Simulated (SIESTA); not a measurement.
SIESTA run on LaSi2Pt2 (I4/mmm, 5 atoms in the cell): self-consistent single point.

Level of theory: GGA PBEsol with spin-orbit coupling, numerical atomic orbitals DZP, PseudoDojo PBEsol fully relativistic norm-conserving potentials (rewritten from UPF to PSML) in SIESTA.

```xyz
5
Lattice="-2.1205 2.1205 4.9089 2.1205 -2.1205 4.9089 2.1205 2.1205 -4.9089" Properties=species:S:1:pos:R:3 pbc="T T T"
La     0.0000     0.0000     0.0000
Si     2.1205     0.0000     2.4545
Si     0.0000     2.1205     2.4545
Pt     0.0000     0.0000     6.2576
Pt     0.0000     0.0000     3.5602
```

Reference input (self-consistent single point, DFT, GGA PBEsol, numerical atomic orbitals DZP, PseudoDojo PBEsol standard norm-conserving potentials (rewritten from UPF to PSML)): XC.functional = GGA; XC.authors = PBEsol; potentials = PseudoDojo PBEsol standard; PAO.BasisSize = DZP; PAO.EnergyShift = 0.01 Ry; MeshCutoff = 300 Ry; kgrid.MonkhorstPack = 9 9 9; OccupationFunction = MP; OccupationMPOrder = 0; ElectronicTemperature = 1578.21 K; MaxSCFIterations = 150; SCF.Mixer.Method = Broyden. This run's input differs from it in these lines:

```diff
@@ -1,2 +1,2 @@
-# files in the folder: La.psml Si.psml Pt.psml (PseudoDojo PBEsol standard)
+# files in the folder: La.psml Si.psml Pt.psml (PseudoDojo PBEsol fully relativistic)
 SystemName  La(SiPt)2
@@ -39,2 +39,10 @@
 ElectronicTemperature        1578.21 K
+Spin                         spin-orbit
+%block DM.InitSpin
+  1 0.00 0.00 0.00
+  2 0.00 0.00 0.00
+  3 0.00 0.00 0.00
+  4 0.00 0.00 0.00
+  5 0.00 0.00 0.00
+%endblock DM.InitSpin
```

The program printed (abridged):

```
        iscf     Eharris(eV)        E_KS(eV)     FreeEng(eV)     dDmax    Ef(eV) dHmax(eV)
   scf:    1    -8122.153235    -8255.292928    -8255.314502  0.775026 -2.559066 27.781992
     spin moment: {S} , |S| = {   -0.00000   -0.00000   -0.00000 }     0.00000
   scf:    2    -8312.923611    -8288.272398    -8288.287112  0.182816 -3.219105 14.536760
     spin moment: {S} , |S| = {    0.00000   -0.00000    0.00000 }     0.00000
   scf:    3    -8304.032852    -8299.141613    -8299.155299  0.148353 -3.810471  2.365480
     spin moment: {S} , |S| = {   -0.00000   -0.00000    0.00000 }     0.00000
   [... lines left out ...]
     spin moment: {S} , |S| = {   -0.00000   -0.00000    0.00000 }     0.00000
   scf:   10    -8299.534234    -8299.534051    -8299.547270  0.000125 -3.995921  0.044901
     spin moment: {S} , |S| = {    0.00000    0.00000   -0.00000 }     0.00000
   scf:   11    -8299.532103    -8299.534149    -8299.547405  0.000354 -3.994816  0.001515
     spin moment: {S} , |S| = {    0.00000   -0.00000    0.00000 }     0.00000
   scf:   12    -8299.534128    -8299.534149    -8299.547405  0.000029 -3.994916  0.000770
     spin moment: {S} , |S| = {   -0.00000   -0.00000    0.00000 }     0.00000
SCF Convergence by DM+H criterion
max |DM_out - DM_in|         :     0.0000288998
max |H_out - H_in|      (eV) :     0.0007703366
SCF cycle converged after 12 iterations

Using DM_out to compute the final energy and forces

siesta: E_KS(eV) =            -8299.5341

siesta: E_KS - E_eggbox =     -8299.5341

siesta: Atomic forces (eV/Ang):
     1   -0.000000    0.000000   -0.000000
     2   -0.003189    0.003189    0.000000
     3    0.003189   -0.003189   -0.000000
     4    0.001472    0.001472   -0.562804
     5   -0.001472   -0.001472    0.562804
   Tot   -0.000000   -0.000000   -0.000000
   Max    0.562804
   Res    0.205515    sqrt( Sum f_i^2 / 3N )
   Max    0.562804    constrained

Stress tensor Voigt[x,y,z,yz,xz,xy] (kbar):      -63.04      -63.04      -25.27        0.23        0.23       -0.10
   [... lines left out ...]
siesta: FreeEng =     -8299.547405
   [... lines left out ...]
siesta:    -0.039348   -0.000064    0.000143
siesta:    -0.000064   -0.039348    0.000143
siesta:     0.000143    0.000143   -0.015769

siesta: Cell volume =         88.289064 Ang**3

siesta: Pressure (static):
siesta:                Solid            Molecule  Units
siesta:           0.00034295          0.00040593  Ry/Bohr**3
siesta:           0.03148854          0.03727108  eV/Ang**3
siesta:          50.45019818         59.71485155  kBar
```

The run converged in 12 iterations. Against the reference run the pressure goes from 7.99 to 5.04 GPa and the largest force goes from 0.409 to 0.563 eV/Å. The potentials, and with them the atomic orbitals generated from them, change along with the spin-orbit setting, so these shifts aren't the effect of spin-orbit coupling alone.

The starting cell comes from a database of computed structures (which also holds hypothetical and non-ambient phases and stackings), without a prior relaxation at this level. Its lattice was rescaled by a random factor within 2.5 % of one. Values carry the incompleteness of an atom-centred basis. With a pressure of about 5 GPa the cell is away from its equilibrium volume at this level.

Cost on one core of a shared machine: roughly 4 min.
